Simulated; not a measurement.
**A computed series for Pd: response to strain**

The reference is Pd in the fcc (Cu type) structure (space group Fm-3m, No. 225; relaxed with 0.1 eV smearing).

```
Pd
1.0
    0.00000     1.92070     1.92070
    1.92070     0.00000     1.92070
    1.92070     1.92070     0.00000
Pd
1
Direct
  0.00000   0.00000   0.00000
```

Cartesian axes are those of the cell as printed.

Strains are applied to the cell and any free atomic positions relax; under biaxial strain the out-of-plane vector relaxes too.

The values are results of LDA, no spin-orbit coupling, not measurements.

Candidates:
(a) biaxial strain −3.00 %, plane normal [001], relaxed out of plane
(b) biaxial strain +2.50 %, plane normal [001], relaxed out of plane
(c) biaxial strain +1.00 %, plane normal [001], relaxed out of plane

Task: Order them by out-of-plane strain, lowest first.

Result: (b) biaxial strain +2.50 %, plane normal [001], relaxed out of plane (-3.74 %), (c) biaxial strain +1.00 %, plane normal [001], relaxed out of plane (-1.48 %), (a) biaxial strain −3.00 %, plane normal [001], relaxed out of plane (+4.41 %)

No phonon test of stability was made. The final runs are not spin-polarised.
